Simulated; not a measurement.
**Worked example: self-consistent single point of YZn in a hypothetical rocksalt structure (Fm-3m, 2 atoms in the cell) in the unnamed code**

Computed with PBEsol, PAW files made with PBE (plane waves; the unnamed code).

Input as run:

Unnamed-code input:
```yaml
crystal:
  lattice:
    - [0.00000000, 2.96298500, 2.96298500]
    - [2.96298500, 0.00000000, 2.96298500]
    - [2.96298500, 2.96298500, 0.00000000]
  atoms:
    - { symbol: Y, position_ang: [0.00000000, 0.00000000, 0.00000000] }
    - { symbol: Zn, position_ang: [2.96298500, 2.96298500, 2.96298500] }
kpoints:
  mp_grid: { grid: [13, 13, 13] }
hamiltonian:
  xc: pbesol
  pseudopotentials: { paw: { folder: ./paw }, kind: paw }
scf:
  occupations: { method: fermi_dirac, width: 0.1 eV }
output:
  forces: true
  eigenvalues: true
  stress: true
```

Log, with long lists cut:

```
WARN basis.ecutwfc = 420 eV, the default
Pseudopotentials: kind: paw
Pseudopotential: Y, paw, valence charge 11
Pseudopotential: Zn, paw, valence charge 12
Crystal: 2 atoms, lattice volume = 52.026 Å³
Basis set: ecut = 420 eV, 965 PW (Γ), exchange–correlation on 60×60×60 points (8 copies of the dense FFT grid, shifted against one another)
Bands: 16, of which v1, the nominal top of the filled ones, is band 12 counted from 1 (11 counted from 0)
Symmetry: 48 space group operations
Space group: Fm-3m (ITA 225), of the structure as read, at distance tolerance 3.7e-5 Å
k-points: 84 of 2197
PAW frozen core: Y, regenerated for the run's functional, and the local potential with it
PAW frozen core: Zn, regenerated for the run's functional, and the local potential with it
Initial density: superposition of atomic densities (chi_scale 0.1, normalization cell, long waves kept (reshape's long-wave potential 0.00 eV rms))
Initial wavefunctions: pseudopotential atomic-orbital guess
Eigensolver: davidson
Functional: x = pbesol(κ = 0.804, μ = 0.12345679012345678), c = pbesol(β = 0.046)
SCF iter   1: F=—  HF=-7076.788718 eV  |F-HF|=—  |Δ(HF+E_count)|=         —  Δρ=8.24e-2  dr2=2.74e0  ethr=3.10e-3  ⟨swp⟩=4.9  Hψ=6859  notcnv=0
all-band conjugate gradients solve this SCF's bands
preconditioner: auto → Kerker (q_TF=auto, 2.381 Å⁻¹)
SCF iter   2: F=—  HF=-7076.289263 eV  |F-HF|=—  |Δ(HF+E_count)|=   4.99e-1  Δρ=3.15e-2  dr2=1.79e-1  ethr=3.10e-3  ⟨swp⟩=2.2  Hψ=3043  notcnv=0
SCF iter   3: F=—  HF=-7076.140093 eV  |F-HF|=—  |Δ(HF+E_count)|=   1.49e-1  Δρ=1.13e-2  dr2=1.07e-1  ethr=7.79e-4  ⟨swp⟩=2.0  Hψ=3016  notcnv=0
SCF iter   4: F=—  HF=-7076.115537 eV  |F-HF|=—  |Δ(HF+E_count)|=   2.46e-2  Δρ=5.87e-3  dr2=1.24e-2  ethr=4.65e-4  ⟨swp⟩=2.0  Hψ=2615  notcnv=0
SCF iter   5: F=—  HF=-7076.118487 eV  |F-HF|=—  |Δ(HF+E_count)|=   2.95e-3  Δρ=2.31e-3  dr2=1.60e-3  ethr=5.37e-5  ⟨swp⟩=2.0  Hψ=2303  notcnv=0
SCF iter   6: F=—  HF=-7076.118118 eV  |F-HF|=—  |Δ(HF+E_count)|=   3.69e-4  Δρ=3.98e-4  dr2=7.15e-5  ethr=6.95e-6  ⟨swp⟩=2.0  Hψ=2060  notcnv=0
SCF iter   7: F=—  HF=-7076.118107 eV  |F-HF|=—  |Δ(HF+E_count)|=   1.07e-5  Δρ=1.59e-4  dr2=8.72e-6  ethr=3.11e-7  ⟨swp⟩=1.5  Hψ=1617  notcnv=0
SCF iter   8: F=—  HF=-7076.118105 eV  |F-HF|=—  |Δ(HF+E_count)|=   2.18e-6  Δρ=1.93e-5  dr2=1.30e-7  ethr=3.79e-8  ⟨swp⟩=2.0  Hψ=1830  notcnv=0
SCF iter   9: F=-7076.118105 eV  HF=-7076.118105 eV  |F-HF|=1.36e-10  |Δ(HF+E_count)|=   1.95e-8  Δρ=1.03e-6  dr2=4.19e-10  ethr=4.35e-10  ⟨swp⟩=4.9  Hψ=5540  notcnv=0
SCF 1 converged in 9 iterations: F = -7076.118105 eV  dr2 = 4.19e-10
SCF converged after 9 iterations
Free energy (F): -7076.118105 eV
Harris-Foulkes:  -7076.118105 eV  (|F-HF|=1.36e-10)
Internal energy: -7076.044514 eV  (E = F + TS)
E sigma→0 (E₀):  -7076.081310 eV
Entropy (-TS):   -0.073591 eV (-36.796 meV/atom)
Fermi energy:    8.528469 eV
--- Per-component energies (eV) ---
  E_band       = -108.443723
  E_kinetic    = 461.785287
  E_local      = -2659.353188  (includes V_loc(G=0)·N_el)
  E_nonlocal   = 843.727848
  E_hartree    = 976.865091
  E_xc         = -254.136724
  E_vxc        = -255.050269  (∫ρ·V_xc dr)
  E_paw        = -4620.183566  (= ΣΔE_a)
  E_vpaw       = -453.282517  (= ΣTr[D̂ρ^β])
  E_aug_tail   = -0.000233  (compensation charges beyond the density's cutoff)
  E_ewald      = -1825.695159
  E_core_change = 0.946129  (= ΣΔE_core)
  E_smearing   = -0.073591  (= −TS)
  E_closure    = -0.000000  (closes the sum)
  Σ components = -7076.118105   (vs F -7076.118105, Δ=0.00e0)
--- Forces (eV/Å), atoms counted from 1 ---
  atom   1  Y     -0.00000000     0.00000000    -0.00000000
  atom   2  Zn     0.00000000    -0.00000000     0.00000000
  max |Σ_I F_I| component: 6.29e-29 eV/Å
--- Stress (GPa, compression-positive) ---
       -2.524996       0.000000      -0.000000
        0.000000      -2.524996       0.000000
        0.000000       0.000000      -2.524996
  P = ⅓ Tr σ = -2.5250 GPa (-25.250 kbar)
  The stress holds the Pulay correction. Without it, at fixed plane waves, as pw.x and ABINIT print it: P = -2.5504 GPa
--- Band table (eV; the first three rows and the last of 84) ---
  k-point 0: bands = ["-34.2704", "-14.2148", "-14.2148", "-14.2148", "1.3299", "1.3299", "1.4216", "1.4216", "1.4216", "2.0579", "10.1598", "10.1598", "10.1598", "11.1623", "11.1623", "13.4498"]
  k-point 1: bands = ["-34.2700", "-14.2227", "-14.2160", "-14.2160", "1.3361", "1.3361", "1.4228", "1.4257", "1.4257", "2.1487", "9.9600", "10.1623", "10.1623", "10.9420", "10.9420", "13.2097"]
  k-point 2: bands = ["-34.2686", "-14.2446", "-14.2192", "-14.2192", "1.3534", "1.3534", "1.4261", "1.4372", "1.4372", "2.4171", "9.4109", "9.9838", "9.9838", "10.7545", "10.7545", "12.7780"]
  k-point 83: bands = ["-34.2593", "-14.3046", "-14.2936", "-14.2655", "1.3640", "1.4273", "1.4397", "1.4618", "1.5284", "4.7629", "7.7173", "7.9653", "8.6184", "11.9774", "12.0926", "12.6119"]
```

The run converged in 9 iterations.

The rocksalt cell comes from a database of computed structures, without a prior relaxation at this level. The known phase of YZn has the CsCl structure (Pm-3m), so the energy, pressure and bands here aren't those of the real compound. The unnamed code's pressure includes its estimate of the finite-basis (Pulay) stress.
